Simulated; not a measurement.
Structures of equal composition on the (111)B surface of zinc-blende InP (P plane on top): 2x2 Al adatom at H3; 2x2 Al adatom at T4. The slabs share one bottom face, and each structure is named by its start. These are constructed structures in small cells; real faces may alloy, dewet or reconstruct in larger ones, and not all known structures of the face are among them. Slabs of about 15 Å, Fermi-Dirac smearing of 0.025 eV. Bottom of the slabs: H caps. Relaxed from the named starts with such symmetry as they have, on meshes of like density; energies extrapolated to zero smearing; spin only where a row says so; no spin-orbit coupling, no U. Brackets mark spin-polarised runs, whose order is one that fits the cell.

Method: r2SCAN, at the PBE geometry (plane waves to 500 eV, PAW).

### Question
Rank these by energy per 1x1 cell (lowest first), as r2SCAN, at the PBE geometry gives it.

### Answer
2x2 Al adatom at H3 (0.000 eV, gap 0.24 eV on the mesh), 2x2 Al adatom at T4 (0.095 eV (3 Al–P bonds formed), gap 0.83 eV on the mesh)
